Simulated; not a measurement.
A run: BN with a change (biaxial strain −0.83 %, plane normal [111], relaxed out of plane); DFT with PBE, PAW potentials and a 420 eV plane-wave cutoff, no SOC.

Input:

Input:
```yaml
crystal:
  lattice:
    - [2.5417652816, 0, 0]
    - [1.2708826408, 2.2012333043, 0]
    - [1.2708826408, -0.7337444348, 2.1013969285]
  atoms:
    - { symbol: B, position: [0, 0, 0] }
    - { symbol: N, position: [0.5, 0.25, 0.75] }
basis: { ecutwfc: 420, ecutrho_ratio: 4, xc_grid: 2, fft_grid_basis: typed }
kpoints: { mp_grid: { grid: [16, 16, 16] } }
hamiltonian:
  xc: pbe
  dispersion: none
  pseudopotentials: { kind: paw }
scf: { occupations: { method: fermi_dirac, width: 0.05 } }
relax: { f_tol: 0.005, max_steps: 50, cell: { stress_tol: 0.01, fix: [a, b, gamma] } }
output: { forces: true, stress: true }
checkpoint: { write: state.ck, write_every: 1000 }
```

Output (explanatory and most iteration lines left out):

```
Relaxation: its limit of steps is 50 (relax.max_steps)
Pseudopotential: B, paw, valence charge 3
Pseudopotential: N, paw, valence charge 5
Crystal: 2 atoms, lattice volume = 11.757 Å³
Basis set: ecut = 420 eV, 259 PW (Γ), exchange–correlation on 36×36×36 points (8 copies of the dense FFT grid, shifted against one another)
Bands: 8, of which v1, the nominal top of the filled ones, is band 4 counted from 1 (3 counted from 0)
Symmetry: 6 space group operations
Space group: R3m (ITA 160), of the structure as read, at distance tolerance 2.3e-5 Å
k-points: 417 of 4096 (time reversal used)
Functional: x = pbe(κ = 0.804, μ = 0.2195149727645171), c = pbe(β = 0.06672455060314922)
SCF iter   1: F=—  HF=-542.269990 eV  |F-HF|=—  |Δ(HF+E_count)|=         —  Δρ=1.55e-3  dr2=1.31e-4  ethr=1.77e-3  ⟨swp⟩=4.3  Hψ=21178  notcnv=0
SCF iter   2: F=—  HF=-542.270152 eV  |F-HF|=—  |Δ(HF+E_count)|=   1.62e-4  Δρ=8.26e-4  dr2=2.22e-5  ethr=1.63e-6  ⟨swp⟩=2.0  Hψ=8331  notcnv=0
SCF 1 converged in 6 iterations: F = -542.270218 eV  dr2 = 1.72e-11
relax step   1: F+E_penalty+E_count = -542.27021846 eV  Δ(F+E_penalty+E_count) = +0.000e0 eV  max|allowed force component| = 2.009e-2 eV/Å  Δτ_max = 0.0000 Å  P = +4.839 GPa  Ω = 11.757 Å³  fix = [a, b, gamma]  reactions: a +8.621, b +8.621 GPa  (6 SCF iters, dr2 threshold 1.00e-7 eV, accepted)
[... steps on the carried basis left out ...]
relax step   6: F+E_penalty+E_count = -542.27050049 eV  Δ(F+E_penalty+E_count) = -3.254e-6 eV  max|allowed force component| = 2.074e-5 eV/Å  Δτ_max = 0.0000 Å  P = +5.897 GPa  Ω = 11.724 Å³  energy of the carried Pulay correction = +3.191e-6 eV  fix = [a, b, gamma]  reactions: a +8.846, b +8.846 GPa  (2 SCF iters, dr2 threshold 4.25e-9 eV, accepted)
Crystal: 2 atoms, lattice volume = 11.724 Å³
SCF iter   1: F=—  HF=-542.270494 eV  |F-HF|=—  |Δ(HF+E_count)|=         —  Δρ=5.80e-6  dr2=2.27e-9  ethr=6.43e-9  ⟨swp⟩=3.0  Hψ=32200  notcnv=0
SCF iter   2: F=—  HF=-542.270497 eV  |F-HF|=—  |Δ(HF+E_count)|=   2.73e-6  Δρ=2.41e-6  dr2=3.70e-10  ethr=2.83e-11  ⟨swp⟩=2.5  Hψ=5082  notcnv=0
SCF 7 converged in 5 iterations: F = -542.270497 eV  dr2 = 1.25e-13
SCF converged after 5 iterations
Free energy (F): -542.270497 eV
Internal energy: -542.270497 eV  (E = F + TS)
E sigma→0 (E₀):  -542.270497 eV
Fermi energy:    13.557737 eV
--- Forces (eV/Å), atoms counted from 1 ---
  atom   1  B      0.00000000    -0.00000000     0.00000908
  atom   2  N      0.00000000     0.00000000    -0.00000912
--- Stress (GPa, compression-positive) ---
        8.846210       0.000000      -0.000000
        0.000000       8.846210       0.000000
       -0.000000       0.000000      -0.001620
  P = ⅓ Tr σ = 5.8969 GPa (58.969 kbar)
--- Relaxed structure (5 steps of the walk, 5 accepted, 2 SCFs on fresh bases) ---
  cell:  # Å, volume = 11.7245 Å³
    - [2.5417652815867746, 9.540609532140142e-41, -2.5105270420526023e-34]
    - [1.2708826407933873, 2.2012333043114536, 1.7458468414566035e-11]
    - [1.2708826407933873, -0.7337444347871046, 2.0955224481204544]
  atoms:
    - { symbol: B, position: [-0.00012366640811630668, 6.183320405815333e-5, 0.00018549961217446] }
    - { symbol: N, position: [0.5001236664081161, 0.24993816679594189, 0.7498145003878256] }
```

Whether these cells are dynamically stable was not tested. The cell was made from BN in the zinc blende structure (space group F-43m, No. 216) by this change: biaxial strain −0.83 %, plane normal [111], relaxed out of plane.
